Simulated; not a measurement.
Defect migration in SrMoO4 (C2/c): O vacancy, charge state +2. Level of theory: PBE, PAW (plane waves to 420 eV).

96-site cell at the relaxed PBE lattice, the Γ point alone, smearing 0.01 eV, spin-restricted, no finite-size correction. No zero-point or tunnelling terms. The charge state is imposed; whether it is stable for some Fermi level was not computed. Forms of the defect that were not tried may lie lower.

Barriers: single points on a 2×2×2 k-point mesh shifted by half a step at the bands' geometries.

Relaxed starting cell (atoms counted from 1):

```xyz
95
Lattice="15.4506 0.0000 -0.0778 0.0000 12.1935 0.0000 -7.6843 0.0000 7.7657" Properties=species:S:1:pos:R:3 pbc="T T T"
Sr    -2.8864    10.7296     2.9448
Sr    -6.6840    10.6790     6.8004
Sr     4.8134    10.7503     2.9787
Sr     1.0508    10.7103     6.7222
Sr     2.8035     7.5447     0.9315
Sr    -0.9996     7.6956     4.7202
Sr    10.9079     7.7028     0.9446
Sr     6.7648     7.6820     4.8130
Mo     1.0227    10.6713     2.8837
Mo    -2.7918    10.6356     6.8132
Mo     8.6771    10.6613     2.8350
Mo     4.8958    10.7083     6.7622
Mo    -0.9168     7.6479     0.9618
Mo    -4.8479     7.6164     4.8039
Mo     7.5015     6.9990     0.6820
Mo     2.9059     7.5861     4.8179
O      1.4780     8.5723     5.2131
O     13.1420     8.6678     1.3482
O      9.2125     8.6335     5.1771
O      2.4467     9.6728     2.4623
O     -1.3503     9.6913     6.3743
O     10.1147     9.6791     2.4335
O      6.3193     9.7216     6.3408
O      0.5243     8.5961     0.5189
O     -3.3967     8.5726     4.3922
O      8.3590     8.4990     0.4546
O      4.3447     8.5573     4.3830
O     -0.4251     9.7128     3.2908
O     -4.1195     9.5513     7.3060
O      7.2095     9.6941     3.1771
O      3.4744     9.6989     7.1409
O      2.4677     6.6005     3.4009
O     -1.4423     6.7783     7.2466
O     10.1320     6.6593     3.2840
O      6.3477     6.6907     7.2323
O      5.3001    11.5725     0.5124
O      1.4451    11.6471     4.3196
O     12.9581    11.6710     0.4453
O      9.0786    11.6290     4.2804
O     -0.5139     6.6458     2.3760
O     -4.4636     6.6090     6.2241
O      6.9569     6.8256     2.3260
O      3.2375     6.5914     6.2782
O      0.6131    11.6605     1.4614
O     -3.2943    11.5891     5.3859
O      8.3161    11.6541     1.3995
O      4.4730    11.6891     5.3279
Sr     0.9869     4.5274     2.8232
Sr    -2.9976     4.5492     6.7346
Sr     8.7622     4.4409     3.0181
Sr     4.9201     4.5860     6.7114
Sr    -0.9611     1.5106     0.9824
Sr    -4.7934     1.4627     4.8742
Sr     6.7532     1.4882     0.9732
Sr     2.9511     1.5157     4.7917
Mo    -2.8782     4.5466     2.9072
Mo    -6.7590     4.5563     6.7838
Mo     4.8389     4.6007     2.8460
Mo     0.9542     4.4797     6.6695
Mo     2.9119     1.5146     0.9543
Mo    -0.9309     1.5526     4.8628
Mo    10.6231     1.5662     0.9104
Mo     6.7828     1.4899     4.8238
O      1.4723     2.4934     1.3459
O     -2.3818     2.5041     5.2661
O      9.1901     2.5917     1.2663
O      5.3713     2.5038     5.2099
O     -1.4344     3.5786     2.5158
O     -5.3304     3.5818     6.3450
O      6.3158     3.6842     2.4155
O      2.4297     3.5930     6.3584
O      4.3345     2.5028     0.5265
O      0.5088     2.5772     4.5251
O     12.0556     2.5393     0.4952
O      8.2258     2.4590     4.4163
O      3.4383     3.5813     3.2721
O     -0.4615     3.5484     7.1088
O     11.1490     3.5621     3.2698
O      7.2738     3.5763     7.1426
O     -1.3148     0.5744     3.4271
O     -5.1567     0.5108     7.2985
O      6.3674     0.5384     3.3713
O      2.5409     0.5823     7.2444
O      1.3395     5.5433     0.4460
O     -2.4833     5.5597     4.3195
O      8.8238     5.6458     0.4532
O      5.2282     5.5893     4.2791
O      3.3401     0.5531     2.3956
O     -0.5444     0.5463     6.2811
O     11.0179     0.5903     2.3492
O      7.1806     0.5087     6.2582
O      4.3807     5.5635     1.4117
O      0.5230     5.4820     5.3063
O     12.1388     5.5197     1.3926
O      8.2389     5.5386     5.2862
```
Cell charge +2.

End state 1 differs by these moves (Å; atoms that move under 0.15 Å are left out):

```json
[
 {"atom": "2", "element": "Sr", "Δx": "-0.34", "Δy": "-0.09", "Δz": "-0.04"},
 {"atom": "3", "element": "Sr", "Δx": "0.07", "Δy": "-0.16", "Δz": "0.00"},
 {"atom": "6", "element": "Sr", "Δx": "0.07", "Δy": "-0.16", "Δz": "0.00"},
 {"atom": "7", "element": "Sr", "Δx": "-0.34", "Δy": "-0.09", "Δz": "-0.04"},
 {"atom": "10", "element": "Mo", "Δx": "-0.83", "Δy": "0.66", "Δz": "0.21"},
 {"atom": "15", "element": "Mo", "Δx": "-0.83", "Δy": "0.66", "Δz": "0.21"},
 {"atom": "18", "element": "O", "Δx": "-0.13", "Δy": "-0.10", "Δz": "-0.06"},
 {"atom": "21", "element": "O", "Δx": "-1.10", "Δy": "-1.09", "Δz": "2.72"},
 {"atom": "23", "element": "O", "Δx": "-0.13", "Δy": "-0.10", "Δz": "-0.06"},
 {"atom": "25", "element": "O", "Δx": "0.07", "Δy": "0.02", "Δz": "0.13"},
 {"atom": "26", "element": "O", "Δx": "-0.36", "Δy": "0.24", "Δz": "-0.06"},
 {"atom": "29", "element": "O", "Δx": "-0.36", "Δy": "0.24", "Δz": "-0.06"},
 {"atom": "30", "element": "O", "Δx": "0.07", "Δy": "0.02", "Δz": "0.13"},
 {"atom": "42", "element": "O", "Δx": "0.22", "Δy": "-0.12", "Δz": "-0.01"},
 {"atom": "45", "element": "O", "Δx": "0.22", "Δy": "-0.12", "Δz": "-0.01"},
 {"atom": "50", "element": "Sr", "Δx": "-0.09", "Δy": "0.19", "Δz": "-0.19"},
 {"atom": "53", "element": "Sr", "Δx": "-0.09", "Δy": "0.19", "Δz": "-0.19"},
 {"atom": "81", "element": "O", "Δx": "0.21", "Δy": "-0.06", "Δz": "-0.05"},
 {"atom": "86", "element": "O", "Δx": "0.21", "Δy": "-0.06", "Δz": "-0.05"}
]
```

Q: Estimate the forward and backward barriers to end state 1 that PBE, PAW returns for this input.

A: forward 0.67 eV, backward 0.67 eV; at the saddle point atom 21 has neighbours Mo at 1.89, Mo at 1.92 Å. The saddle point's order was not checked.
